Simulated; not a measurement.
The parent structure is MgSe in the rock salt structure (space group Fm-3m, No. 225).

```
CELL_PARAMETERS angstrom
      0.00000     2.73663     2.73663
      2.73663     0.00000     2.73663
      2.73663     2.73663     0.00000
ATOMIC_POSITIONS crystal
  Se 0.00000 0.00000 0.00000
  Mg 0.50000 0.50000 0.50000
```

Cartesian axes are those of the cell as printed.

The values are results of DFT with r2SCAN, PAW potentials and a 500 eV plane-wave cutoff, no SOC, earlier PAW set, not measurements.

Strains are applied to the cell and any free atomic positions relax; under biaxial strain the out-of-plane vector relaxes too.

One change was made to it. Results:

```
quantity      base     after
--------  --------  --------
pressure  0.00 GPa  2.86 GPa
band gap   2.48 eV   2.55 eV
```

Question: What was done to the base?
A. biaxial strain −4.10 %, plane normal [111], relaxed out of plane
B. isotropic strain −1.32 %
C. uniaxial strain ε_yy = +3.05 %

Answer: B, isotropic strain −1.32 %. For comparison, the band gap in the other runs: biaxial strain −4.10 %, plane normal [111], relaxed out of plane gives 2.29 eV; uniaxial strain ε_yy = +3.05 % gives 2.30 eV.

No phonon test of stability was made.
